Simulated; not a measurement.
Response to strain in SnS2

The parent structure is SnS2 in the CdI2 type structure (space group P-3m1, No. 164; layered, stacked along the Cartesian z axis).

```yaml
crystal:
  lattice:
    - [3.66939, 0.00000, 0.00000]
    - [-1.83470, 3.17779, 0.00000]
    - [0.00000, 0.00000, 5.80621]
  atoms:
    - { symbol: Sn, position: [0.00000, 0.00000, 0.00000] }
    - { symbol: S, position: [0.33333, 0.66667, 0.25460] }
    - { symbol: S, position: [0.66667, 0.33333, 0.74540] }
```

Cartesian axes are those of the cell as printed.

Strains are applied to the cell and any free atomic positions relax; under biaxial strain the out-of-plane vector relaxes too.

Levels (PAW): PBE-D3(BJ) (420 eV, scalar-relativistic without spin-orbit coupling); r2SCAN+rVV10 (500 eV, no spin-orbit coupling).

The base cell above is that of PBE-D3(BJ); each level relaxes its own structures.

Notes on the quantities. pressure: mean of the normal stresses, compression positive.

```tsv
case	pressure, PBE-D3(BJ)	pressure, r2SCAN+rVV10
biaxial strain −2.00 %, plane normal [001], relaxed out of plane	2.13 GPa	2.36 GPa
biaxial strain −1.95 %, plane normal [001], relaxed out of plane	2.07 GPa	2.29 GPa
biaxial strain +1.08 %, plane normal [001], relaxed out of plane	-1.00 GPa	___
isotropic strain −2.15 %	3.39 GPa	___
isotropic strain −1.71 %	2.60 GPa	2.70 GPa
uniaxial strain ε_xx = −5.64 %	3.85 GPa	4.12 GPa
uniaxial strain ε_xx = +4.16 %	-2.09 GPa	___
uniaxial strain ε_yy = −3.01 %	1.89 GPa	2.02 GPa
uniaxial strain ε_zz = −4.68 %	1.24 GPa	___
uniaxial strain ε_zz = +1.34 %	-0.23 GPa	___
strain tensor (xx, yy, zz, yz, xz, xy) = (−1.17, +0.31, −0.29, −0.30, +1.54, +0.27) %	0.60 GPa	___
tensor shear ε_xy = +0.94 %	0.01 GPa	0.01 GPa
```

What belongs in the blanks?


- biaxial strain +1.08 %, plane normal [001], relaxed out of plane, pressure, r2SCAN+rVV10: -1.12 GPa
- isotropic strain −2.15 %, pressure, r2SCAN+rVV10: 3.51 GPa
- uniaxial strain ε_xx = +4.16 %, pressure, r2SCAN+rVV10: -2.21 GPa
- uniaxial strain ε_zz = −4.68 %, pressure, r2SCAN+rVV10: 1.14 GPa
- uniaxial strain ε_zz = +1.34 %, pressure, r2SCAN+rVV10: -0.20 GPa
- strain tensor (xx, yy, zz, yz, xz, xy) = (−1.17, +0.31, −0.29, −0.30, +1.54, +0.27) %, pressure, r2SCAN+rVV10: 0.62 GPa

The two levels differ by at most about 0.27 GPa. They put the cases in the same order.

Whether these cells are dynamically stable was not tested.
